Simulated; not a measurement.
Starting structure for the (10-10) surface of quartz-type GeO2 (a metastable polymorph) in its 1x1 cell (cut with top plane O, bottom plane O), outermost plane spacing 0.44 Å in the ideal cut.

```yaml
crystal:
  lattice:
    - [5.09018, 0.00000, 0.00000]
    - [0.00000, 5.76742, 0.00000]
    - [0.00000, 0.00000, 27.00000]
  atoms:
    - { symbol: O, position: [0.24802, 0.24197, 0.30382] }
    - { symbol: O, position: [0.09978, 0.75803, 0.31995] }
    - { symbol: Ge, position: [0.77225, 0.66667, 0.32947] }
    - { symbol: Ge, position: [0.27225, 0.00000, 0.34400] }
    - { symbol: O, position: [0.59978, 0.90864, 0.35351] }
    - { symbol: O, position: [0.74802, 0.42469, 0.36965] }
    - { symbol: O, position: [0.15220, 0.09136, 0.40223] }
    - { symbol: Ge, position: [0.95550, 0.33333, 0.41837] }
    - { symbol: O, position: [0.15220, 0.57531, 0.43450] }
    - { symbol: O, position: [0.74802, 0.24197, 0.46708] }
    - { symbol: O, position: [0.59978, 0.75803, 0.48322] }
    - { symbol: Ge, position: [0.27225, 0.66667, 0.49273] }
    - { symbol: Ge, position: [0.77225, 0.00000, 0.50727] }
    - { symbol: O, position: [0.09978, 0.90864, 0.51678] }
    - { symbol: O, position: [0.24802, 0.42469, 0.53292] }
    - { symbol: O, position: [0.65220, 0.09136, 0.56550] }
    - { symbol: Ge, position: [0.45550, 0.33333, 0.58163] }
    - { symbol: O, position: [0.65220, 0.57531, 0.59777] }
    - { symbol: O, position: [0.24802, 0.24197, 0.63035] }
    - { symbol: O, position: [0.09978, 0.75803, 0.64649] }
    - { symbol: Ge, position: [0.77225, 0.66667, 0.65600] }
    - { symbol: Ge, position: [0.27225, 0.00000, 0.67053] }
    - { symbol: O, position: [0.59978, 0.90864, 0.68005] }
    - { symbol: O, position: [0.74802, 0.42469, 0.69618] }
```

Computed with PBE (plane waves to 420 eV, PAW).

Slab: 24 atoms, Ge8O16, 10.6 Å thick at the start; k 5x5x1, smearing 0.025 eV, dipole-corrected; all atoms relaxed; held to the start's symmetry, so lower structures may exist; no spin, no spin-orbit, no U.

### Question
Which atoms move most when this structure relaxes, how far, and what energy is gained?

### Answer
the energy falls by 4.36 eV; 2 Ge–Ge, 4 Ge–O bonds formed; 2 Ge–O bonds broke. Moves over a fifth of the largest (Å, atoms counted from 1):

```json
[
 {"atom": "O1", "Δx": "-0.13", "Δy": "0.20", "Δz": "1.85"},
 {"atom": "O24", "Δx": "-0.13", "Δy": "-0.20", "Δz": "-1.85"},
 {"atom": "O7", "Δx": "-0.06", "Δy": "-1.55", "Δz": "-0.03"},
 {"atom": "O18", "Δx": "-0.06", "Δy": "1.55", "Δz": "0.03"},
 {"atom": "O9", "Δx": "-0.40", "Δy": "-0.77", "Δz": "0.98"},
 {"atom": "O16", "Δx": "-0.40", "Δy": "0.77", "Δz": "-0.98"},
 {"atom": "O10", "Δx": "-0.07", "Δy": "-0.70", "Δz": "-0.89"},
 {"atom": "O15", "Δx": "-0.07", "Δy": "0.70", "Δz": "0.89"},
 {"atom": "Ge3", "Δx": "0.61", "Δy": "0.58", "Δz": "0.63"},
 {"atom": "Ge22", "Δx": "0.61", "Δy": "-0.58", "Δz": "-0.63"},
 {"atom": "O2", "Δx": "0.14", "Δy": "0.55", "Δz": "-0.35"},
 {"atom": "O23", "Δx": "0.14", "Δy": "-0.55", "Δz": "0.35"},
 {"atom": "O5", "Δx": "0.25", "Δy": "0.38", "Δz": "-0.42"},
 {"atom": "O20", "Δx": "0.25", "Δy": "-0.38", "Δz": "0.42"},
 {"atom": "O6", "Δx": "0.00", "Δy": "0.48", "Δz": "0.11"},
 {"atom": "O19", "Δx": "0.00", "Δy": "-0.48", "Δz": "-0.11"},
 {"atom": "Ge12", "Δx": "-0.26", "Δy": "-0.01", "Δz": "0.33"},
 {"atom": "Ge13", "Δx": "-0.26", "Δy": "0.01", "Δz": "-0.33"},
 {"atom": "Ge4", "Δx": "0.25", "Δy": "-0.05", "Δz": "0.32"},
 {"atom": "Ge21", "Δx": "0.25", "Δy": "0.05", "Δz": "-0.32"}
]
```

Path of the relaxation:

```json
[
 {"step": "1", "E − E_final (eV)": "4.363", "largest force component (eV/Å)": "3.022"},
 {"step": "5", "E − E_final (eV)": "2.553", "largest force component (eV/Å)": "0.215"},
 {"step": "10", "E − E_final (eV)": "2.437", "largest force component (eV/Å)": "0.166"},
 {"step": "14", "E − E_final (eV)": "2.177", "largest force component (eV/Å)": "0.698"},
 {"step": "19", "E − E_final (eV)": "1.295", "largest force component (eV/Å)": "1.096"},
 {"step": "24", "E − E_final (eV)": "0.562", "largest force component (eV/Å)": "0.281"},
 {"step": "28", "E − E_final (eV)": "0.102", "largest force component (eV/Å)": "0.185"},
 {"step": "33", "E − E_final (eV)": "0.000", "largest force component (eV/Å)": "0.015"}
]
```
